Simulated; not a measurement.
Structure of bulk hexagonal BN (AA'), O on a N site (periodic cell): The frame is taken from a snapshot of dynamics held at 150 K (mean kinetic temperature of the stretch 149 K), run with the CHGNet potential and a short-range wall. The name is that of the starting crystal, which the dynamics can distort; the cell is held at a set size, with the layers much farther apart than in real hexagonal BN, where dispersion forces that PBE lacks hold them together, and the defect was built in by hand and is neutral. The stretch lasted under a few ps.

```
CELL_PARAMETERS angstrom
     10.13588     0.00000     0.00000
      0.00000     8.77793     0.00000
      0.00000     0.00000     8.41925
ATOMIC_POSITIONS crystal
  B  0.98711 0.17435 0.25038
  B  0.14329 0.07203 0.75694
  N  0.01960 0.15474 0.74710
  N  0.11116 0.10001 0.25761
  B  0.10581 0.42704 0.25000
  B  0.01663 0.32129 0.74731
  N  0.14097 0.40674 0.74678
  N  0.98512 0.34778 0.23460
  B  0.98026 0.68255 0.26152
  B  0.14118 0.57648 0.75104
  N  0.01428 0.65478 0.74994
  O  0.11347 0.59298 0.26133
  B  0.10797 0.93198 0.25871
  B  0.01457 0.81849 0.75443
  N  0.14094 0.89946 0.76122
  N  0.98478 0.84302 0.26794
  B  0.23526 0.18154 0.25564
  B  0.39705 0.07286 0.74183
  N  0.26637 0.15757 0.73679
  N  0.36077 0.09279 0.24210
  B  0.35619 0.42464 0.26173
  B  0.26528 0.32075 0.74037
  N  0.38806 0.40218 0.76518
  N  0.22818 0.34901 0.25853
  B  0.23951 0.67939 0.25671
  B  0.38954 0.57320 0.77046
  N  0.26119 0.65608 0.76429
  N  0.36005 0.59522 0.23869
  B  0.36000 0.92698 0.24809
  B  0.26789 0.81986 0.76211
  N  0.39233 0.91261 0.75329
  N  0.23196 0.84043 0.25504
  B  0.48111 0.18069 0.24499
  B  0.63979 0.07656 0.73474
  N  0.51985 0.15535 0.73907
  N  0.60851 0.09292 0.23872
  B  0.61438 0.43220 0.24102
  B  0.51307 0.31697 0.75998
  N  0.63991 0.40115 0.75681
  N  0.48423 0.34331 0.25616
  B  0.48382 0.68041 0.24452
  B  0.64183 0.57054 0.76621
  N  0.51327 0.65361 0.76826
  N  0.60991 0.59439 0.23874
  B  0.60998 0.92946 0.24553
  B  0.51879 0.82179 0.75837
  N  0.64357 0.90435 0.73262
  N  0.48217 0.84846 0.23735
  B  0.73530 0.17759 0.25190
  B  0.89477 0.07225 0.73973
  N  0.76784 0.15316 0.73882
  N  0.86002 0.09623 0.24791
  B  0.85978 0.42570 0.24532
  B  0.76534 0.31595 0.75070
  N  0.89131 0.40699 0.74898
  N  0.73652 0.34232 0.24542
  B  0.73473 0.67863 0.24643
  B  0.88577 0.57192 0.75096
  N  0.75985 0.65409 0.74889
  N  0.86188 0.59228 0.24989
  B  0.85667 0.92843 0.25372
  B  0.76640 0.82199 0.73550
  N  0.88909 0.90587 0.74693
  N  0.73016 0.84492 0.23382
```

The numbers are results of PBE, scalar-relativistic without spin-orbit coupling (plane waves to 420 eV, PAW), not measurements. Sampling: a 2×2×2 Γ-centred mesh; Fermi-Dirac width 0.02 eV; collinear spin, started from a total moment of 1 μB (at the end a net moment of 0.8 μB).

**Question.** What static pressure (without the ions' kinetic part) does the frame have on this sampling and cutoff?

**Answer.** -4.70 GPa

**Question.** Which atoms bear the largest forces, and how large is the r.m.s. force component?

**Answer.** N31 (3.22 eV/Å along [0.14, -0.98, 0.13]), B34 (3.20 eV/Å along [0.68, -0.74, 0.03]), N27 (2.82 eV/Å along [1.00, 0.02, 0.01]), B37 (2.78 eV/Å along [-0.58, -0.78, 0.24]), N64 (2.47 eV/Å along [0.86, -0.13, 0.49]), B10 (2.46 eV/Å along [-0.62, -0.78, 0.11]), B1 (2.39 eV/Å along [-0.36, 0.92, -0.14]), B18 (2.34 eV/Å along [-0.92, 0.40, 0.00]). The r.m.s. component is 0.93 eV/Å.
